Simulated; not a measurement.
Consider a periodic stack without vacuum, fluorite-type NiSi2 (0 0 1) on silicon (0 0 1), half a monolayer of S at both interfaces (film strained to the substrate, faces as cut): substrate slab Si24, film Ni8Si16S2, surface cells [[-2, 0], [-1, -1]] and [[-2, 0], [-1, -1]], film strained by +0.5 and +0.5 %, faces Si/Si and Si/Ni as cut (like faces can put a slab off its formula). Its start:

```xyz
50
Lattice="7.7357 0.0000 0.0090 0.0000 3.8679 0.0003 3.2602 0.3247 31.4234" Properties=species:S:1:pos:R:3 pbc="T T T"
Si     3.8726     3.8427     2.2019
Si     7.7469     3.8425     2.2064
Si     1.9432     3.8481     0.8669
Si     5.8107     3.7916     0.8667
Si     5.8089     1.9237     4.9258
Si     1.9412     1.9252     4.9193
Si     3.8730     1.9129     3.5580
Si     7.7472     1.9125     3.5627
Si     3.8690     3.8654     7.6469
Si     7.7431     3.8655     7.6515
Si     1.9397     3.8629     6.2751
Si     5.8074     3.8615     6.2880
Si     5.8013     1.9250    10.3748
Si     1.9355     1.9260    10.3814
Si     3.8672     1.9306     9.0126
Si     7.7416     1.9306     9.0179
Si     3.8712     3.8482    13.1229
Si     7.7210     3.8543    13.1127
Si     1.9322     3.8558    11.7448
Si     5.7972     3.8568    11.7338
Si     5.7992     1.8361    15.8878
Si     1.8986     1.8979    15.7386
Si     3.8794     1.9093    14.4802
Si     7.6950     1.9207    14.4581
Ni     3.3870     3.2107    23.2194
Ni     7.0941     3.2484    23.2567
Ni     5.2289     1.3182    20.4875
Ni     9.0639     1.3154    20.7750
Ni     3.2390     3.2942    28.3136
Ni     7.1435     3.2909    28.3201
Ni     5.1938     1.2918    25.8497
Ni     9.0589     1.3155    25.7662
Si     9.1006     3.2585    22.0342
Si     5.2449     3.2569    21.8836
Si     3.3013     1.2863    21.9442
Si     7.0885     1.3167    22.0003
Si     3.2771     1.3065    19.4434
Si     7.2067     1.3245    19.1644
Si     8.6716     3.2545    19.4959
Si     5.6481     3.2532    19.3385
Si     9.0604     3.2590    27.2358
Si     5.1935     3.2281    27.2840
Si     3.2407     1.3554    27.2532
Si     7.1407     1.3524    27.2584
Si     3.2873     1.3026    24.6254
Si     7.1022     1.3138    24.6222
Si     9.0849     3.2467    24.5708
Si     5.2133     3.2306    24.6662
S      2.8446     3.2239    18.0211
S      9.0678     2.1132    31.2066
```

The start was prepared with a machine-learned potential, and the result is one local minimum, with the in-plane cell held and forces under 0.04 eV/Å; the film can end far from its bulk form.

These are PBE (plane waves to 420 eV, PAW) values and carry that method's errors. Spin–orbit coupling is left out; the runs are not spin-polarised; PBE gaps are too small against experiment. Its k-point mesh 4×7×1, Fermi–Dirac width 0.05 eV.

Task: Predict the relaxed interface.

Result: 
```
Quantity                                                                                                                 Result
--------------------------------------------------------------------------------  ---------------------------------------------
interface area                                                                                                          29.9 Å²
period                                                                                                                  29.11 Å
gaps between the outermost planes at the two interfaces                                                         0.45 and 0.10 Å
S–Si contacts across the interfaces within 1.22 times the sum of covalent radii                                  4, mean 2.27 Å
Ni–Si contacts across the interfaces within 1.22 times the sum of covalent radii                                 2, mean 2.44 Å
Si–Si contacts across the interfaces within 1.22 times the sum of covalent radii                                 2, mean 2.59 Å
estimate of the barrier                                                           withheld, since the two interfaces are unlike
```
